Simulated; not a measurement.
# SiC under a change: biaxial strain +3.07 %, plane normal [001], relaxed out of plane

Consider SiC in the zinc blende structure (space group F-43m, No. 216; a = 4.357 Å). Axes: x, y, z lie along the cube axes.

Now apply this change: biaxial strain +3.07 %, plane normal [001], relaxed out of plane (Cartesian); in-plane vectors clamped, the third vector and the atoms free.

The values are results of r2SCAN (PAW, spin-orbit coupling left out), earlier PAW set, not measurements. Γ-centred 13×13×13 mesh, Fermi–Dirac width 0.05 eV.

The volume per atom rises by 0.418 Å³, from 10.34 Å³ to 10.75 Å³ and the space group changes from F-43m (No. 216) to I-4m2 (No. 119). The shortest interatomic distance goes up by 0.0262 Å to 1.913 Å and the energy increases by 26 meV/atom. The band gap drops by 0.49 eV (1.71 eV → 1.22 eV) and the gap character amounts to indirect, Γ → M. The smallest direct gap decreases by 0.11 eV to 4.94 eV and the electron mass goes from 0.64 mₑ along k, 0.23 mₑ across (at X) to 0.60 mₑ along k, 0.24 mₑ across (at M). The hole mass comes out as 0.34 mₑ out of plane, 0.55 mₑ in plane (at Γ) and the valence-band top at Γ (three highest levels, from the VBM) goes from 0.00, 0.00, 0.00 eV to 0.00, -0.33, -0.33 eV. The out-of-plane strain amounts to -2.06 % and the ratio −ε⊥/ε∥ amounts to 0.67. The mean in-plane stress (compression positive) amounts to -12.8 GPa.

Effective masses come from finite differences of ±0.01 Å⁻¹. Along k means along the line from Γ to the band edge. No phonon test of stability was made. k-point labels follow each cell's own Brillouin zone.
